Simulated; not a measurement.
Element substitutions in W3N4

Base system: W₃N₄ (space group Pm-3m, No. 221; a = 4.179 Å).

Each row replaces one element on all its sites; cell and atoms are relaxed.

Calculations: PBEsol, scalar-relativistic without spin-orbit coupling.

```json
[
 {"variant": "base", "shortest interatomic distance": "2.090 Å", "density": "13.82 g/cm³"},
 {"variant": "W → Os", "shortest interatomic distance": "2.078 Å", "density": "(withheld)"},
 {"variant": "W → Mo", "shortest interatomic distance": "(withheld)", "density": "(withheld)"},
 {"variant": "N → Sb", "shortest interatomic distance": "2.709 Å", "density": "10.84 g/cm³"}
]
```

Task: Complete the table.

Result: 
- W → Os, density: 14.49 g/cm³
- W → Mo, shortest interatomic distance: 2.082 Å
- W → Mo, density: 7.91 g/cm³

Stability against distortions was not tested. As relaxed here, Os3N4, Mo3N4 and W3Sb4 are hypothetical phases, not in the database extracts checked. All final runs are without spin polarisation. W3Sb4 has a high density of states at the Fermi level and may be magnetic at this level.
